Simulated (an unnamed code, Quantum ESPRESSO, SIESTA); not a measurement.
One structure in several programs: LuIr2 (Fd-3m, 6 atoms in the cell)

Self-consistent single point.

```
LuIr2
1.0
    0.00000     3.68894     3.68894
    3.68894     0.00000     3.68894
    3.68894     3.68894     0.00000
Lu Ir
2 4
Direct
  0.75000   0.75000   0.75000
  0.50000   0.50000   0.50000
  0.12500   0.62500   0.12500
  0.12500   0.12500   0.12500
  0.62500   0.12500   0.12500
  0.12500   0.12500   0.62500
```

Shared settings, as the unnamed code writes them: kpoints.mp_grid.grid = 3 3 3; scf.occupations.method = fermi_dirac; scf.occupations.width = 0.136 eV. Potentials and cutoffs stand in the table.

```json
[
 {"code": "SIESTA", "model": "GGA PBEsol, numerical atomic orbitals TZP, PseudoDojo PBEsol standard norm-conserving potentials (rewritten from UPF to PSML)", "pressure (GPa)": "2.94", "cutoff": "grid 350 Ry"},
 {"code": "unnamed code", "model": "PBEsol, PAW files made with PBE", "pressure (GPa)": "5.35", "cutoff": "default"},
 {"code": "Quantum ESPRESSO", "model": "PBEsol, SSSP 1.1.2 efficiency (PBE) pseudopotentials", "pressure (GPa)": "5.76", "cutoff": "50 Ry"}
]
```

On the unnamed code's run: spin-orbit coupling is off. Spin polarisation is off.

The spread over the programs that give each value: pressure within 2.82 GPa.

SIESTA uses small atom-centred bases, whose incompleteness enters pressures, forces and empty levels differently from a plane-wave cutoff. The unnamed code's pressure is given at a fixed set of plane waves, as the other plane-wave codes print theirs; with its correction for the finite basis it is 5.44 GPa. In the pressure, SIESTA (by 2.62) lies more than 1 GPa from the median of the plane-wave programs.

On the base mesh (6 6 6) the same programs gave: the unnamed code pressure 4.83 GPa; Quantum ESPRESSO pressure 5.23 GPa; SIESTA pressure 2.65 GPa.

The values differ from the base mesh's, so the mesh still matters here: the table compares the programs at equal settings.

The starting cell comes from a database of computed structures (which also holds hypothetical and non-ambient phases and stackings), without a prior relaxation at this level. Its lattice was rescaled by a random factor within 2.5 % of one.

Left out of this page: Elk and FLEUR (not drawn, or without a comparable value).

Keys are those of the unnamed code.
